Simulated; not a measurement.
# PBE against PBEsol: TiAl, Zn on a Ti site

Base system: a 24-atom supercell of TiAl (space group P4/mmm, No. 123; a = 2.824 Å, c = 4.071 Å) at its relaxed geometry.

(Cell as relaxed with PBE.)

Levels (PAW, earlier PAW set): PBE (420 eV, spin-orbit coupling left out); PBEsol (420 eV, scalar-relativistic without spin-orbit coupling).

Each level relaxes its own structure.

One thing is altered: one Ti atom is replaced by Zn, atoms relaxed at fixed cell, starting from a slightly rattled geometry.

```tsv
quantity	PBE	PBEsol
pressure	-0.4 GPa	?
largest displacement of a host atom from its site in the perfect cell	0.05 Å	?
```

Given the PBE results, estimate those of PBEsol.


- pressure, PBEsol: -0.5 GPa
- largest displacement of a host atom from its site in the perfect cell, PBEsol: 0.06 Å

The two differ in detail. Neither level is exact; PBEsol is the comparison here, not a measurement.

In so small a cell the defect repeats every few ångströms: this is an ordered compound, not a dilute defect. The final runs are not spin-polarised.
